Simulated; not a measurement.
# Na2S, response to strain

Start from Na$_{2}$S in the anti-fluorite structure (space group Fm-3m, No. 225; a = 6.501 Å). Axes: x, y, z lie along the cube axes.

Strains are applied to the cell and any free atomic positions relax.

All numbers come from PBEsol (PAW; 420 eV plane waves; spin-orbit coupling left out).

Notes on the quantities. energy relative to the base: free energy F.

| uniaxial strain ε_zz (%) | energy relative to the base (meV/atom) |
|---|---|
| -3 | 3.7 |
| -2.5 | 2.6 |
| -2 | 1.6 |
| -1.5 | ? |
| -1 | 0.4 |
| -0.5 | 0.1 |
| 0 | 0.0 |

Q: Fit ΔE = Aε² + Bε³ (ε in %) to the rows shown and predict the withheld row.

A: Least squares on the printed values gives A = 0.396 and B = -0.0054 meV/atom (largest residual 0.0 meV/atom); this predicts 0.9 meV/atom, and the run gives 0.9 meV/atom, in agreement.

No phonon test of stability was made.
